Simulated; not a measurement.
TiS2, pressure series

The parent structure is TiS2 in the CdI2 type structure (space group P-3m1, No. 164; a = 3.410 Å, c = 5.741 Å; layered, stacked along the Cartesian z axis).

Cell and atoms are relaxed at each pressure.

All numbers come from r2SCAN+rVV10, no spin-orbit coupling.

Notes on the quantities. enthalpy: H = E + PV relative to the base's energy.

| change | enthalpy | lattice parameter a | c/a ratio |
|---|---|---|---|
| base | – | 6.444 bohr | 1.684 |
| pressure −1 GPa | -0.12 eV/atom | 6.472 bohr | 1.725 |
| pressure 1.8 GPa | +0.21 eV/atom | 6.399 bohr | 1.644 |
| pressure 4.2 GPa | +0.48 eV/atom | 6.344 bohr | 1.616 |
| pressure 9 GPa | +0.99 eV/atom | ___ | ___ |
| pressure 18 GPa | +1.89 eV/atom | 6.090 bohr | 1.582 |
| pressure 30 GPa | +2.98 eV/atom | 5.916 bohr | 1.588 |
| pressure 45 GPa | +4.25 eV/atom | 5.736 bohr | 1.606 |
| pressure 60 GPa | +5.42 eV/atom | 5.585 bohr | 1.628 |

**Question.** Some entries are withheld; estimate them.

**Answer.** 
- pressure 9 GPa, lattice parameter a: 6.246 bohr
- pressure 9 GPa, c/a ratio: 1.593

Load acts through the strain it causes; cell and atoms are relaxed under it. Whether these cells are dynamically stable was not tested. No other phases were tried under pressure. The final runs are not spin-polarised.
